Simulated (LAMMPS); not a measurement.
Quenches with several potentials: a melt of Cu (fcc) with 50 % of Cu sites Ni, cooled from 2160 K to 300 K at 1e+14 K/s, at zero pressure.

Interatomic potentials used:
- EAM-type CuNi.eam.alloy: classical MD, pair style eam/alloy, file CuNi.eam.alloy (LAMMPS); Onat and Durukanoglu, J Phys Cond Matt, 26, 035404 (2014)
- EAM-type smf7: classical MD, pair style eam, the elements' _smf7.eam files (smf7) (LAMMPS); Foiles, Phys Rev B 32, 7685 (1985)
- EAM-type universal-3 set of Foiles, Baskes and Daw: classical MD, pair style eam, the elements' _u3.eam files (universal-3 set of Foiles, Baskes and Daw) (LAMMPS); Foiles et al, Phys Rev B, 33, 7983 (1986)

| potential | state | density | coordination number of Cu by Ni | most common Cu-Ni-Ni angle | rough cost (ms per atom and simulated ps) |
|---|---|---|---|---|---|
| EAM-type CuNi.eam.alloy | glass | 8.41 g/cm³ (one sample) | 6.72 (counted to 3.34 Å) | at the 3° bin centred on 58.5°, after smoothing over three bins (mean of all 96°) | 1 to 3 |
| EAM-type smf7 | glass | 8.33 g/cm³ (one sample) | 6.12 (counted to 3.34 Å) | - | 0.3 to 1 |
| EAM-type universal-3 set of Foiles, Baskes and Daw | glass | 8.54 g/cm³ (one sample) | 6.40 (counted to 3.30 Å) | at the 3° bin centred on 58.5°, after smoothing over three bins (mean of all 96°) | 1 to 3 |

Costs are rough: whole-run CPU time with set-up and analysis, from shared machines, in bands a factor of about three wide.
